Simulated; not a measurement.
A self-consistent single point of the (110) slab of GaAs (cut from a parent of space group no. 216; 8 atoms in the cell) with the unnamed code.

Method of the run: PBEsol, PAW files made with PBE (plane waves; the unnamed code).

```
GaAs
1.0
    5.67825     0.00000     0.00000
    0.00000     4.01513     0.00000
    0.00000     0.00000    20.02272
As Ga
4 4
Direct
  0.25000   0.25000   0.34960
  0.75000   0.75000   0.44987
  0.25000   0.25000   0.55014
  0.75000   0.75000   0.65040
  0.00000   0.25000   0.44987
  0.50000   0.75000   0.34960
  0.00000   0.25000   0.65040
  0.50000   0.75000   0.55014
```

Reference input (self-consistent single point, DFT, PBEsol, plane waves, PAW files made with PBE): basis.ecutwfc = 30.9 Ry; kpoints.mp_grid.grid = 3 5 1; hamiltonian.xc = pbesol; hamiltonian.pseudopotentials = {kind: paw} (the program's default PAW files); scf.occupations.method = fermi_dirac; scf.occupations.width = 0.0015 Ry. This run's input differs from it in these lines:

Unnamed-code input:
```diff
@@ -17,3 +17,3 @@
 kpoints:
-  mp_grid: { grid: [3, 5, 1] }
+  mp_grid: { grid: [7, 10, 1] }
 hamiltonian:
```

Output, abridged:

```
SCF iter   1: F=—  HF=-34225.460817 eV  |F-HF|=—  |Δ(HF+E_count)|=         —  Δρ=2.47e-2  dr2=4.70e0  ethr=3.10e-3  ⟨swp⟩=6.5  Hψ=6540  notcnv=0  defer=18
all-band conjugate gradients solve this SCF's bands
preconditioner: auto → Resta (q_TF=auto, 2.159 Å⁻¹)
SCF iter   2: F=—  HF=-34224.343519 eV  |F-HF|=—  |Δ(HF+E_count)|=    1.12e0  Δρ=1.18e-2  dr2=5.41e-1  ethr=3.10e-3  ⟨swp⟩=4.0  Hψ=3069  notcnv=0  defer=134
   [... lines left out ...]
SCF iter   7: F=—  HF=-34224.251401 eV  |F-HF|=—  |Δ(HF+E_count)|=   1.37e-4  Δρ=7.93e-5  dr2=2.76e-5  ethr=1.10e-7  ⟨swp⟩=2.0  Hψ=2363  notcnv=0  defer=131
SCF iter   8: F=—  HF=-34224.251450 eV  |F-HF|=—  |Δ(HF+E_count)|=   4.82e-5  Δρ=2.42e-5  dr2=2.16e-6  ethr=2.47e-8  ⟨swp⟩=2.0  Hψ=2651  notcnv=0  defer=131
SCF iter   9: F=—  HF=-34224.251451 eV  |F-HF|=—  |Δ(HF+E_count)|=   1.67e-6  Δρ=5.09e-6  dr2=1.42e-7  ethr=1.92e-9  ⟨swp⟩=2.0  Hψ=2845  notcnv=0  defer=131
SCF iter  10: F=-34224.251451 eV  HF=-34224.251451 eV  |F-HF|=3.40e-8  |Δ(HF+E_count)|=   4.98e-8  Δρ=2.04e-6  dr2=2.38e-8  ethr=8.93e-11  ⟨swp⟩=13.6  Hψ=8073  notcnv=0
SCF 1 converged in 10 iterations: F = -34224.251451 eV  dr2 = 2.38e-8
Free energy (F): -34224.251451 eV
Internal energy: -34224.251451 eV  (E = F + TS)
E sigma→0 (E₀):  -34224.251451 eV
Entropy (-TS):   -0.000000 eV (-0.000 meV/atom)
Fermi energy:    0.404484 eV
--- Forces (eV/Å), atoms counted from 1 ---
  atom   1  As     0.15154452     0.00000000    -1.03650086
  atom   2  As     0.60079188     0.00000000    -0.56051090
  atom   3  As     0.60079188     0.00000000     0.56051090
  atom   4  As     0.15154452     0.00000000     1.03650086
  atom   5  Ga     0.06767771    -0.00000000    -0.01237839
  atom   6  Ga    -0.82000905    -0.00000000     1.22259838
  atom   7  Ga    -0.82000905    -0.00000000    -1.22259838
  atom   8  Ga     0.06767771    -0.00000000     0.01237839
--- Stress (GPa, compression-positive) ---
       -0.837171       0.000000       0.000000
        0.000000      -0.916670       0.000000
        0.000000       0.000000       0.010255
  P = ⅓ Tr σ = -0.5812 GPa (-5.812 kbar)
  The stress holds the Pulay correction. Without it, at fixed plane waves, as pw.x and ABINIT print it: P = -0.5924 GPa
```

The run converged in 10 iterations. Against the reference run the free energy goes down by 6.8 meV/atom, the largest force goes from 1.487 to 1.472 eV/Å and the gap on the mesh goes from 0.572 to 0.524 eV.

The starting cell has typed, rounded lattice constants, without a prior relaxation at this level. The slab is cut from that crystal, and its faces are unrelaxed. Its lattice was rescaled by up to half a per cent. Spin polarisation is off, though cut faces can carry moments; a gap of a slab can lie between surface states. Forces in this geometry exceed 1 eV/Å.

Cost on one core of a shared machine: roughly 40 s.
